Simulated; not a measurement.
**Se, response to strain**

Start from Se (space group P3_121, No. 152; a = 4.529 Å, c = 5.042 Å; made of chains). Axes: x lies along a and z along c of the hexagonal cell.

Strains are applied to the cell and any free atomic positions relax; under biaxial strain the out-of-plane vector relaxes too; under stress the whole cell relaxes.

Method: PBE, PAW, 420 eV (no SOC), earlier PAW set.

Candidates:
(a) isotropic strain −3.31 %
(b) uniaxial strain ε_yy = +1.56 %
(c) biaxial strain +1.55 %, plane normal [001], relaxed out of plane
(d) uniaxial stress, 0.5 GPa compression along z

For the base:

* **Smallest direct gap**: 1.23 eV

**Question.** Order them by smallest direct gap, highest first.

**Answer.** (a) isotropic strain −3.31 % (1.40 eV), (d) uniaxial stress, 0.5 GPa compression along z (1.35 eV), (c) biaxial strain +1.55 %, plane normal [001], relaxed out of plane (1.32 eV), (b) uniaxial strain ε_yy = +1.56 % (1.27 eV)

Stability under load was not tested beyond the relaxation. No dispersion term is included, though the crystal is made of layers, chains or molecules, so its spacings can come out too wide.
